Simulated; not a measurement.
Structure of amorphous Si30N41Gd (periodic cell): The frame is taken from the quench, at a set temperature of 300 K (mean kinetic temperature of the stretch 339 K), run with the CHGNet potential and a short-range wall. N atoms were pushed apart under 1.9 Å during the dynamics, to hinder bonds among them. The volume is set by the preparation, not predicted. It is a model cell: composition and starting density were chosen by hand, and all elements were melted together. The stretch lasted under a few ps.

```xyz
72
Lattice="9.3546 0.0000 0.0000 0.0000 9.3546 0.0000 0.0000 0.0000 9.3546" Properties=species:S:1:pos:R:3 pbc="T T T"
Si     5.9499     4.1852     1.3455
Si     2.3822     5.8207     9.2055
Si     8.6748     8.9424     0.2424
Si     1.0852     5.7763     4.1837
Si     8.5975     5.9453     0.1293
Si     5.4344     6.0613     3.6634
Si     0.8343     4.3708     7.0166
Si     3.1981     5.9637     5.9434
Si     5.6223     8.8960     3.8250
Si     5.6215     0.9341     1.3911
Si     0.9906     0.6222     7.5693
Si     1.8206     3.0622     0.0331
Si     7.8240     4.7098     3.1642
Si     5.4622     3.9591     5.2285
Si     8.5436     0.5689     4.8992
Si     7.2356     1.2464     8.1118
Si     4.4263     4.1959     8.1837
Si     3.9324     1.1854     8.3801
Si     3.1630     7.2483     2.4892
Si     2.5426     8.8937     0.8974
Si     8.1381     2.9740     5.2668
Si     8.0228     2.8155     0.8368
Si     3.6725     1.7942     3.8995
Si     5.6796     1.3415     5.9811
Si     7.3089     4.3870     7.5723
Si     1.6221     8.5424     4.4699
Si     8.2058     7.5380     3.0881
Si     0.8094     2.9374     3.0064
Si     3.1379     4.3981     2.4507
Si     3.4734     9.0055     5.8737
N      0.1111     4.4981     3.3778
N      6.9173     3.7864     4.3284
N      2.6909     0.5952     4.6696
N      2.2009     8.6127     2.6622
N      5.2265     5.0269     0.1798
N      3.4916     5.6730     7.7748
N      4.8137     5.6554     5.1707
N      4.9998     0.8934     3.0113
N      2.5258     5.8311     3.2278
N      5.5426     1.2651     7.6821
N      7.1721     6.2500     3.3239
N      3.0834     7.2502     0.6723
N      6.3374     2.5202     1.3285
N      5.2156     9.0095     5.5065
N      0.3200     7.2748     4.0870
N      5.6457     4.0728     6.9929
N      4.1028     0.2803     0.4169
N      7.4747     8.9593     3.8269
N      7.3687     1.5800     5.8439
N      7.3943     5.9994     8.3127
N      8.5916     4.2389     6.4021
N      4.6226     2.5024     5.1946
N      4.8876     4.5645     2.6836
N      1.1378     2.7372     7.8078
N      4.8376     7.4810     3.0500
N      7.7520     4.5809     1.4021
N      1.1230     0.0044     9.3536
N      0.5274     2.5534     1.2653
N      8.6049     7.4358     1.1962
N      0.8217     5.5617     8.5328
N      6.9497     0.2153     0.4027
N      0.5012     9.2698     5.8769
N      9.1331     2.0211     4.1297
N      2.5721     2.9342     3.2196
N      1.7132     5.0936     5.6941
N      7.7039     2.8541     8.5621
N      8.6535     0.2275     7.9683
N      2.4966     4.5687     0.9362
N      2.6888     7.5731     5.5923
N      2.8603     0.3116     7.3927
N      3.4849     2.7697     8.7060
Gd     5.3131     7.1036     8.9030
```

Computed with PBE, scalar-relativistic without spin-orbit coupling (plane waves to 420 eV, PAW). Sampling: the zone centre alone; Fermi-Dirac width 0.01 eV; collinear spin, started from moments on atoms; no Hubbard U, moments started parallel, and no other order was tried (at the end a net moment of 7.0 μB).

Question: What static pressure (without the ions' kinetic part) does the frame have on this sampling and cutoff?

Answer: -0.44 GPa

Question: Predict the force on each atom.

Answer: 
```csv
atom,Fx,Fy,Fz
Si1,-0.42,-0.91,1.02
Si2,0.44,1.90,-0.80
Si3,0.80,0.43,-0.51
Si4,-0.50,-1.68,-0.55
Si5,0.19,0.94,0.35
Si6,0.35,-1.68,-1.51
Si7,-0.16,-1.19,1.77
Si8,0.40,0.66,1.04
Si9,0.30,-0.15,0.30
Si10,-0.43,0.40,-1.06
Si11,0.50,0.02,-0.67
Si12,-0.50,0.36,-0.44
Si13,0.18,0.05,0.51
Si14,-0.81,1.91,1.14
Si15,0.47,-1.03,1.21
Si16,0.18,-0.82,0.75
Si17,0.42,0.47,1.88
Si18,1.30,0.03,-1.85
Si19,0.07,-0.36,0.36
Si20,-1.67,0.89,0.44
Si21,0.87,1.75,-1.46
Si22,1.43,0.97,0.23
Si23,-0.60,-2.16,1.14
Si24,-1.15,-1.30,0.47
Si25,-0.72,-0.03,1.51
Si26,-1.38,1.06,0.22
Si27,2.24,0.76,-0.14
Si28,-0.69,-1.47,0.02
Si29,1.48,0.65,1.72
Si30,0.45,2.39,1.11
N31,2.00,0.91,1.29
N32,0.80,0.29,-0.36
N33,1.55,1.00,0.05
N34,-0.30,-0.15,-1.56
N35,-1.29,-0.50,-2.54
N36,-0.24,-0.22,-1.35
N37,-1.14,-1.46,0.77
N38,-0.12,0.35,-0.59
N39,0.73,-0.14,-0.11
N40,-0.12,-0.48,-0.53
N41,-1.90,-0.51,1.10
N42,-0.11,-2.13,0.16
N43,-0.07,-0.19,1.07
N44,-0.10,1.30,0.60
N45,-0.74,0.38,-0.86
N46,2.58,-0.45,-0.45
N47,1.41,0.27,2.71
N48,-0.43,-0.96,-0.99
N49,0.17,-1.22,0.87
N50,0.30,-1.10,-0.30
N51,-0.77,-0.63,-1.06
N52,-0.56,-0.80,-0.59
N53,0.41,1.21,1.00
N54,-0.64,1.00,-0.38
N55,-0.03,1.59,-0.56
N56,-0.20,-1.10,-0.60
N57,0.54,-0.24,0.70
N58,-1.27,0.61,0.81
N59,-0.11,-0.58,0.10
N60,-1.78,-0.29,0.09
N61,0.50,-0.17,0.78
N62,-0.80,0.38,-1.94
N63,0.53,1.19,-0.40
N64,-0.18,0.78,-1.06
N65,0.29,-0.28,0.00
N66,-0.12,1.35,-1.92
N67,-2.37,0.42,0.61
N68,-1.36,-2.49,-1.38
N69,0.25,-1.53,-0.85
N70,0.14,-0.34,-0.81
N71,0.93,1.46,0.82
Gd72,0.58,0.60,-0.50
```
(forces in eV/Å)
